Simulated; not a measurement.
Take BAs in the zinc blende structure (space group F-43m, No. 216; a = 4.809 Å) as the base. Axes: x, y, z lie along the cube axes.

Level of theory: DFT with PBE, PAW potentials and a 420 eV plane-wave cutoff, no spin-orbit coupling.

Strains are applied to the cell and any free atomic positions relax; under biaxial strain the out-of-plane vector relaxes too.

One change was made to it. Results:

The pressure (mean of the normal stresses, compression positive) goes from zero to 4.33 GPa; the volume per atom falls by 0.42 Å³ (13.90 Å³ → 13.48 Å³); the energy goes up by 11 meV/atom.

Question: Which change produced these results?
A. biaxial strain −2.00 %, plane normal [001], relaxed out of plane
B. biaxial strain +3.00 %, plane normal [001], relaxed out of plane
C. biaxial strain +2.50 %, plane normal [001], relaxed out of plane
D. biaxial strain −1.00 %, plane normal [001], relaxed out of plane

Answer: A, biaxial strain −2.00 %, plane normal [001], relaxed out of plane. For comparison, the energy relative to the base in the other runs: biaxial strain +2.50 %, plane normal [001], relaxed out of plane gives +15 meV/atom; biaxial strain −1.00 %, plane normal [001], relaxed out of plane gives +2.7 meV/atom; biaxial strain +3.00 %, plane normal [001], relaxed out of plane gives +22 meV/atom.

Whether these cells are dynamically stable was not tested.
